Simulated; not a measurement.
The reference is TiC in the rock salt structure (space group Fm-3m, No. 225; a = 4.3330 Å; relaxed with 0.1 eV smearing). Axes: x, y, z lie along the cube axes.

All numbers come from Kohn–Sham DFT with the PBE functional, run with PAW and 420 eV plane waves, no spin-orbit coupling.

Strains are applied to the cell and any free atomic positions relax.

One change was made to it. Results:

| quantity | base | after |
|---|---|---|
| energy relative to the base (free energy F) | 0 meV/atom | +14 meV/atom |
| shortest interatomic distance | 2.167 Å | 2.130 Å |

Name the change that was made.
A. uniaxial strain ε_zz = −2.78 %
B. strain tensor (xx, yy, zz, yz, xz, xy) = (−0.65, −1.70, +1.31, −1.73, +0.68, +0.34) %
C. isotropic strain −0.80 %

B, strain tensor (xx, yy, zz, yz, xz, xy) = (−0.65, −1.70, +1.31, −1.73, +0.68, +0.34) %. For comparison, the shortest interatomic distance in the other runs: uniaxial strain ε_zz = −2.78 % gives 2.106 Å; isotropic strain −0.80 % gives 2.149 Å.

Whether these cells are dynamically stable was not tested. The final runs are not spin-polarised.
